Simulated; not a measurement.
KF (Fm-3m), the program with PBEsol, rigid bands: N_v = 2.29e21 cm⁻³ at 300 K and a hole conductivity mass of 5.04 mₑ.

### Question
For 1e17 holes per cm³ at 300 K, place the Fermi level, estimate the Seebeck coefficient of a parabolic band with constant τ, and give mobility and conductivity for τ = 20 fs.

### Answer
The level lies k_BT ln(N_v/p) = 0.260 eV above the valence-band maximum. S ≈ +(k_B/e)[ln(N_v/p) + 5/2] = 1081 μV/K, against 1101 μV/K from the full bands (mean over directions). μ = eτ/m = 6.98 cm²/(V·s) and σ = peμ = 0.112 S/cm. τ is assumed, not computed.

Band transport and this doping are assumed; polarons and phonon drag are left out. Spin-orbit coupling is left out; where it splits the top of the valence band, N_v and the p-type Seebeck coefficient come out somewhat high without it.
